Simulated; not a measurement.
**Carrier properties of Al$_{2}$O$_{3}$ under load (space group R-3c)**

```
CELL_PARAMETERS angstrom
      2.34476     1.35375     4.25274
     -2.34476     1.35375     4.25274
      0.00000    -2.70749     4.25274
ATOMIC_POSITIONS crystal
  Al 0.14800 0.14800 0.14800
  Al 0.85200 0.85200 0.85200
  Al 0.35200 0.35200 0.35200
  Al 0.64800 0.64800 0.64800
  O  0.94357 0.55643 0.25000
  O  0.05643 0.44357 0.75000
  O  0.25000 0.94357 0.55643
  O  0.75000 0.05643 0.44357
  O  0.55643 0.25000 0.94357
  O  0.44357 0.75000 0.05643
```

Level of theory: PBEsol, rigid bands (plane waves, PAW, scalar-relativistic). Condition of this run: hydrostatic pressure 15 GPa (the target of the relaxation). Cell: cell and atoms relaxed with PBEsol, then loaded as said.

```json
{
  "band_gap": "6.70 eV",
  "electron conductivity mass (300 K, dilute)": "0.40 (x), 0.40 (y), 0.45 (z) mₑ",
  "hole conductivity mass (300 K, dilute)": "5.0 (x), 5.0 (y), 1.28 (z) mₑ",
  "effective density of states N_c (300 K)": "6.8e18 cm⁻³",
  "effective density of states N_v (300 K)": "1.7e20 cm⁻³",
  "density_of_states_mass_electrons": "0.42 mₑ",
  "density_of_states_mass_holes": "3.6 mₑ",
  "Seebeck coefficient, n-type 1e19 cm⁻³, 300 K": "-191 μV/K",
  "best n-type power factor at 300 K for τ = 10 fs (best axis; densities from 1e16 to 1e21 cm⁻³ tried, whether or not they can be reached)": "2.7 μW/(cm·K²) at 3e19 cm⁻³",
  "Seebeck coefficient, p-type 1e19 cm⁻³, 300 K": "509 μV/K"
}
```

Rigid bands; masses and Seebeck coefficients take one relaxation time τ for all states and one kind of carrier; polarons and phonon drag are left out. Spin-orbit coupling is left out; where it splits the top of the valence band, N_v and the p-type Seebeck coefficient come out somewhat high without it.
